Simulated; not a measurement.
Results of LDA (plane waves, PAW) for C (model structure, P1, No. 1, 8 atoms in the cell).

Settings: plane-wave cutoff 520 eV, 14×12×12 k mesh (along the axes of the cell as run), Fermi–Dirac smearing 0.05 eV, scalar-relativistic PAW data made under PBE.

Cell (relaxed at this level):

```
CELL_PARAMETERS angstrom
      4.21584     0.94184    -0.46527
      2.53345     4.28775    -0.02279
     -0.24879     0.18375     4.78716
ATOMIC_POSITIONS crystal
  C  0.69717 0.26530 0.70999
  C  0.44188 0.08713 0.37075
  C  0.62936 0.57587 0.77518
  C  0.61748 0.83821 0.89475
  C  0.99085 0.43237 0.34560
  C  0.68716 0.81707 0.20312
  C  0.61575 0.03700 0.68603
  C  0.79744 0.41180 0.54063
```

### Question
What does this level give for the band gap, Γ–Γ gap and bulk modulus B0?

### Answer

- band gap = 0.03 eV (indirect, read on the k mesh above only and smaller than the smearing width, so it may close between mesh points)
- Γ–Γ gap = 1.23 eV
- bulk modulus B0 = 70.7 GPa

Note: the bulk modulus is −V dP/dV from two relaxed cells at ±2 % in volume, with shape and atoms relaxed at each fixed volume.

Static lattice: no zero-point or thermal effects.

It cost around 4 core-hours (rough) of CPU time.

A model structure was made by putting elements into a prototype or built by hand; it is no filed structure and need not be a known phase.
